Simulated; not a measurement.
A zone-centre phonon calculation of LaBi₃ (Pm-3m, 4 atoms in the cell) with the program.

Computed with LDA (PW92), default PAW files made with PBE (plane waves).

```xyz
4
Lattice="4.9967 0.0000 0.0000 0.0000 4.9967 0.0000 0.0000 0.0000 4.9967" Properties=species:S:1:pos:R:3 pbc="T T T"
La     0.0000     0.0000     0.0000
Bi     2.4984     0.0000     2.4984
Bi     0.0000     2.4984     2.4984
Bi     2.4984     2.4984     0.0000
```

Reference input (self-consistent single point, DFT, LDA (PW92), plane waves, default PAW files made with PBE): basis.ecutwfc = 420 eV; kpoints.mp_grid.grid = 7 7 7; hamiltonian.xc = lda; hamiltonian.pseudopotentials = {kind: paw} (the program's default PAW files); scf.occupations.method = gaussian; scf.occupations.width = 0.1 eV. This run's input differs from it in these lines:

Input:
```diff
@@ -13,3 +13,3 @@
 kpoints:
-  mp_grid: { grid: [7, 7, 7] }
+  mp_grid: { grid: [4, 4, 4] }
 hamiltonian:
@@ -19,6 +19,4 @@
   occupations: { method: gaussian, width: 0.1 eV }
-output:
-  forces: true
-  eigenvalues: true
-  stress: true
+phonons:
+  method: dfpt
```

Output (repeated stretches shortened):

```
SCF iter   1: F=—  HF=-42336.172871 eV  |F-HF|=—  |Δ(HF+E_count)|=         —  Δρ=5.14e-3  dr2=4.34e-2  ethr=1.77e-3  ⟨swp⟩=5.6  Hψ=3763  notcnv=0
all-band conjugate gradients solve this SCF's bands
preconditioner: auto → Resta (q_TF=auto, 2.387 Å⁻¹)
SCF iter   2: F=—  HF=-42336.160982 eV  |F-HF|=—  |Δ(HF+E_count)|=   1.19e-2  Δρ=2.25e-3  dr2=7.08e-3  ethr=7.75e-5  ⟨swp⟩=2.1  Hψ=2040  notcnv=0  defer=10
   [... lines left out ...]
SCF iter   7: F=—  HF=-42336.159141 eV  |F-HF|=—  |Δ(HF+E_count)|=   4.68e-9  Δρ=2.57e-6  dr2=9.68e-9  ethr=1.54e-10  ⟨swp⟩=2.2  Hψ=1398  notcnv=0  defer=10
SCF iter   8: F=—  HF=-42336.159141 eV  |F-HF|=—  |Δ(HF+E_count)|=  1.24e-10  Δρ=7.55e-7  dr2=7.01e-10  ethr=1.73e-11  ⟨swp⟩=2.0  Hψ=1416  notcnv=0  defer=10
SCF iter   9: F=—  HF=-42336.159141 eV  |F-HF|=—  |Δ(HF+E_count)|=  7.28e-11  Δρ=1.35e-7  dr2=2.44e-11  ethr=1.25e-12  ⟨swp⟩=2.1  Hψ=1663  notcnv=0  defer=10
SCF iter  10: F=-42336.159141 eV  HF=-42336.159141 eV  |F-HF|=0.00e0  |Δ(HF+E_count)|=    0.00e0  Δρ=2.03e-8  dr2=4.79e-13  ethr=1.00e-12  ⟨swp⟩=9.0  Hψ=4896  notcnv=0
SCF 1 converged in 10 iterations: F = -42336.159141 eV  dr2 = 4.79e-13
DFPT response loops at Γ: preconditioner auto → Kerker (q_TF=auto, 2.387 Å⁻¹) (partly filled bands, converged f_vac=0.000) …
Free energy (F): -42336.159141 eV
Internal energy: -42336.141641 eV  (E = F + TS)
E sigma→0 (E₀):  -42336.150391 eV
Entropy (-TS):   -0.017500 eV (-4.375 meV/atom)
Fermi energy:    12.081423 eV
--- Phonons (Γ-DFPT): 3 representative perturbations + reference, on 27 of 64 k-points (Σ response iterations 9) ---
  k mesh reduced under 8 symmetry operations, with k and −k counted as one. Each operation leaves every solved displacement unchanged or reverses it
  ASR residual: 7.589e-5 → 0.000e0 eV/Å²; symmetrization residual: 3.516e-5 eV/Å²
  ASR residual per site (eV/Å²): 7.59e-5 2.79e-5 2.79e-5 2.79e-5
  Γ frequencies (cm⁻¹): 0.00 0.00 0.00 61.65 61.65 61.65 69.54 69.54 69.54 95.67 95.67 95.67
  non-analytic LO–TO correction: not included (Born effective charges unavailable; polar crystals: no LO–TO splitting at Γ)
```

The run converged in 10 iterations. 

Summary of the result:
Free energy E − TS (on the zero of these files): -42336.1591 eV
Fermi level (on the code's own zero): 12.08 eV
Zone-centre frequencies (cm⁻¹; negative means imaginary): 0, 0, 0, 62, 62, 62, 70, 70, 70, 96, 96, 96

The starting cell comes from a database of computed structures (which also holds hypothetical and non-ambient phases and stackings), without a prior relaxation at this level. Its lattice was rescaled by up to half a per cent.

The 4 × 4 × 4 mesh is coarse for this metal: the Fermi level is 12.08 eV here and 11.88 eV on the 7 × 7 × 7 mesh. The frequencies may therefore shift on a denser mesh. Spin–orbit coupling, which is strong in Bi, was left out.

Cost on one core of a shared machine: roughly 40 s.
